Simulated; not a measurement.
A computed series for ZrSe2: response to strain

Consider ZrSe$_{2}$ in the CdI2 type structure (space group P-3m1, No. 164; a = 3.6599 Å, c = 5.8413 Å; layered, stacked along the Cartesian z axis; relaxed with 0.1 eV smearing). Axes: x lies along a and z along c of the hexagonal cell.

Strains are applied to the cell and any free atomic positions relax.

Method: PBEsol-D3(BJ), PAW, 420 eV (spin-orbit coupling left out).

Candidates:
(a) strain tensor (xx, yy, zz, yz, xz, xy) = (+1.40, −1.24, −0.09, −0.11, −0.38, −0.34) %
(b) strain tensor (xx, yy, zz, yz, xz, xy) = (+0.66, +1.14, +1.14, +0.70, −0.21, +0.24) %
(c) strain tensor (xx, yy, zz, yz, xz, xy) = (+0.09, +2.73, −1.10, −0.14, −0.65, +1.57) %
(d) uniaxial strain ε_zz = +1.43 %

Notes on the quantities. energy relative to the base: free energy F.

### Question
Order them by energy relative to the base, highest first.

### Answer
(c) strain tensor (xx, yy, zz, yz, xz, xy) = (+0.09, +2.73, −1.10, −0.14, −0.65, +1.57) % (+9.6 meV/atom), (b) strain tensor (xx, yy, zz, yz, xz, xy) = (+0.66, +1.14, +1.14, +0.70, −0.21, +0.24) % (+3.2 meV/atom), (a) strain tensor (xx, yy, zz, yz, xz, xy) = (+1.40, −1.24, −0.09, −0.11, −0.38, −0.34) % (+2.5 meV/atom), (d) uniaxial strain ε_zz = +1.43 % (+1.1 meV/atom)

Whether these cells are dynamically stable was not tested. The final runs are not spin-polarised.
